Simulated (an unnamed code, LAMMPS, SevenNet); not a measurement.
**Equilibrium lattice constant a of antifluorite K₂O: levels of theory against measurement**

Reference value: 6.440 Å (measured, temperature not stated, not corrected to a static lattice; as tabulated in Syrotyuk et al. (2015), arXiv:1510.06546).

### Question
What do ionic model bush1994, SevenNet-l3i5, LDA, PBE, r²SCAN give, and how far is each from the reference?

### Answer

```json
[
 {"level (code)": "ionic model bush1994 (shell model, LAMMPS)", "value (Å)": "6.436", "difference (%)": "-0.06"},
 {"level (code)": "SevenNet-l3i5", "value (Å)": "6.483", "difference (%)": "+0.67"},
 {"level (code)": "LDA (unnamed code)", "value (Å)": "6.182", "difference (%)": "-4.01"},
 {"level (code)": "PBE (unnamed code)", "value (Å)": "6.478", "difference (%)": "+0.59"},
 {"level (code)": "r²SCAN (unnamed code)", "value (Å)": "6.364", "difference (%)": "-1.18"}
]
```

Leaving aside ionic model bush1994 (such potentials are often fitted to it): The reference's temperature isn't stated, so close values are not ranked against it. Off by more than 1.25 %, or 1.75 % on the side where a correction would as a rule narrow the miss (bounds picked here): LDA (-4.01 %).

The reference isn't brought to a static lattice, while the calculations are for one, so the differences are not the levels' errors alone. A static lattice is as a rule a little smaller than the measured one.  Cutoffs differ between the levels. The unnamed code's density-functional and Hartree–Fock values are scalar-relativistic unless marked +SOC, with PAW data made under PBE.

Empirical potentials (ionic model bush1994) are fitted to chosen data: where that held the value shown, agreement is built in, and what lay outside the fit can be far off. Machine-learned potentials (SevenNet-l3i5) are trained on DFT data: a solid inside that data is no test of them.

Differences are worked out from the printed values.

The unnamed code is an electronic-structure program.
